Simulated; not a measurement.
For L1₀ (CuAu-type) FePt, PBEsol (plane waves, PAW) gives:

| Quantity | Value |
|---|---|
| lattice constant a | 2.687 Å |
| lattice parameter c | 3.716 Å |
| enthalpy of formation | -0.200 eV/atom |
| magnetic moment on the Fe site | 2.89 μB |

Q: What does B3LYP (VWN-RPA form) (plane waves, PAW) give for the same quantities?

A: 
- lattice constant a: 2.791 Å (increases by 3.9 %)
- lattice parameter c: 3.782 Å (rises by 1.8 %)
- formation enthalpy: -0.489 eV/atom (moves by -0.289 eV/atom)
- magnetic moment on the Fe site: 3.43 μB (goes up by 0.54 μB)

For comparison: lattice constant a 2.727 Å (measured, room temperature, not corrected to a static lattice, P4/mmm two-atom cell, a_fct/√2; as tabulated in Sawada et al. (2023), arXiv:2212.12065); lattice parameter c 3.726 Å (measured, room temperature, no zero-point or thermal correction, 0.1 GPa; as tabulated in Sawada et al. (2023), arXiv:2212.12065); formation enthalpy -0.238 ± 0.02 eV/atom (measured, 298 K, copied from a table, unchecked, not corrected to a static lattice; as tabulated in Wang et al. (2021), doi:10.1038/s41598-021-94550-5).

Changes are worked out from the printed values.

Unless a cell is named, each level is at its own relaxed cell (PBEsol 13.42, B3LYP (VWN-RPA form) 14.72 Å³/atom).

Levels without +SOC leave out spin–orbit coupling, which shifts energies and cells of such heavy elements.

Spin-polarised runs: PBEsol (parallel moments), B3LYP (VWN-RPA form) (parallel moments).

The program's density-functional and Hartree–Fock values are scalar-relativistic unless marked +SOC, with PAW data made under PBE.
